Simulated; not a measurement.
Short convergence ladders for a (110) slab of AlN (cut from a parent of space group no. 216; 12 atoms in the cell)

```
CELL_PARAMETERS angstrom
      4.40190     0.00000     0.00000
      0.00000     3.11261     0.00000
      0.00000     0.00000    21.78149
ATOMIC_POSITIONS crystal
  Al 0.00000 0.75000 0.39282
  Al 0.50000 0.25000 0.32137
  Al 0.00000 0.75000 0.53573
  Al 0.50000 0.25000 0.46427
  Al 0.00000 0.75000 0.67863
  Al 0.50000 0.25000 0.60718
  N  0.25000 0.75000 0.32137
  N  0.75000 0.25000 0.39282
  N  0.25000 0.75000 0.46427
  N  0.75000 0.25000 0.53573
  N  0.25000 0.75000 0.60718
  N  0.75000 0.25000 0.67863
```

Base method: PBEsol, default PAW files made with PBE (plane waves).

Base settings: basis.ecutwfc = 420 eV; kpoints.mp_grid.grid = 5 7 1; hamiltonian.xc = pbesol; hamiltonian.pseudopotentials = {kind: paw} (the program's default PAW files); scf.occupations.method = fermi_dirac; scf.occupations.width = 0.05 eV.

The count of work is k-points × plane waves × bands × iterations; it is no time. 

**The vacuum**

The mesh stays at the base's, so the ladder's end is converged at best in this setting alone.

Only quantities that move along the ladder and can be compared are tabulated.

```tsv
vacuum between outermost atoms (Å)	free energy less the last step's (meV/atom)	largest difference of a force vector from the last step's (eV/Å)	gap on the mesh (eV)	count of work / last
3.0	-85.39	1.484	1.860	0.21
4.0	-16.31	0.335	1.284	0.31
5.0	-2.82	0.057	1.257	0.38
6.0	-0.57	0.009	1.323	0.41
7.0	-0.17	0.002	1.367	0.39
8.0	-0.03	0.001	1.391	0.42
10.0	-0.01	0.000	1.407	0.47
12.0	0.00	0.000	1.410	0.53
14.0	-0.03	0.000	1.410	0.58
17.0	-0.03	0.000	1.410	0.65
20.0	0.00	0.000	1.410	0.73
25.0	-0.02	0.000	1.410	0.87
30.0	0.00	0.000	1.410	1.0
```

Smallest vacuum between outermost atoms (Å) that holds the free energy within 0.5 meV/atom of the last step, with all finer ones: 7.0, at 0.39 of the last step's count of work; the step before is off by 0.57 meV/atom.

Smallest vacuum between outermost atoms (Å) that holds the gap on the mesh within 0.05 eV of the last step, with all finer ones: 7.0, at 0.39 of the last step's count of work; the step before is off by 0.087 eV.

Smallest vacuum between outermost atoms (Å) that holds the forces within 0.01 eV/Å of the last step, with all finer ones: 6.0, at 0.41 of the last step's count of work; the step before is off by 0.057 eV/Å.

**The plane-wave cutoff**

The mesh stays at the base's, so the ladder's end is converged at best in this setting alone.

Only quantities that move along the ladder and can be compared are tabulated.

```tsv
basis.ecutwfc	free energy less the last step's (meV/atom)	largest difference of a force vector from the last step's (eV/Å)	gap on the mesh (eV)	count of work / last
210 eV	1463.72	0.737	1.236	0.14
250 eV	560.53	0.251	1.337	0.18
295 eV	165.95	0.042	1.392	0.21
355 eV	30.55	0.015	1.406	0.28
420 eV	2.85	0.001	1.410	0.35
505 eV	0.34	0.001	1.411	0.46
630 eV	0.11	0.000	1.411	0.65
840 eV	0.00	0.000	1.411	1.0
```

Coarsest basis.ecutwfc that holds the free energy within 2 meV/atom of the last step, with all finer ones: 505 eV; the step before is off by 2.9 meV/atom.

Coarsest basis.ecutwfc that holds the forces within 0.02 eV/Å of the last step, with all finer ones: 355 eV, at 0.28 of the last step's count of work; the step before is off by 0.042 eV/Å.

Coarsest basis.ecutwfc that holds the gap on the mesh within 0.05 eV of the last step, with all finer ones: 295 eV, at 0.21 of the last step's count of work; the step before is off by 0.074 eV.

On the base run: the starting cell has typed, rounded lattice constants, without a prior relaxation at this level. The slab is cut from that crystal, and its faces are unrelaxed. Its lattice was rescaled by up to half a per cent. Spin polarisation is off, though cut faces can carry moments; a gap of a slab can lie between surface states. In the base run, forces exceed 1 eV/Å.

Left out of this page: 1 run of the series outside the window shown, repeating another row's setting, or not comparable.

Keys are those of the program.
